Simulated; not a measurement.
The structure below, a hypothetical hexagonal form of PbS (galena, the known phase, has the rock-salt structure), was relaxed with PBEsol/PAW, no spin-orbit coupling, at a pressure of −2 GPa.

```
CELL_PARAMETERS angstrom
      5.03592     0.00000     0.00000
     -2.51796     4.36124     0.00000
      0.00000     0.00000     6.00138
ATOMIC_POSITIONS crystal
  Pb 0.66667 0.33333 0.25000
  Pb 0.33333 0.66667 0.75000
  S  0.66667 0.33333 0.75000
  S  0.33333 0.66667 0.25000
```

Q: Find the space group and the Wyckoff positions.

A: Space group P6₃/mmc (No. 194); a = b = 5.0359 Å, c = 6.0014 Å, α = β = 90.00°, γ = 120.00°

```csv
atom,site,symmetry,x,y,z
Pb,2d,-6m2,0.6667,0.3333,0.2500
S,2c,-6m2,0.3333,0.6667,0.2500
```

Each relaxation kept the symmetry of its starting cell; stability was not tested.
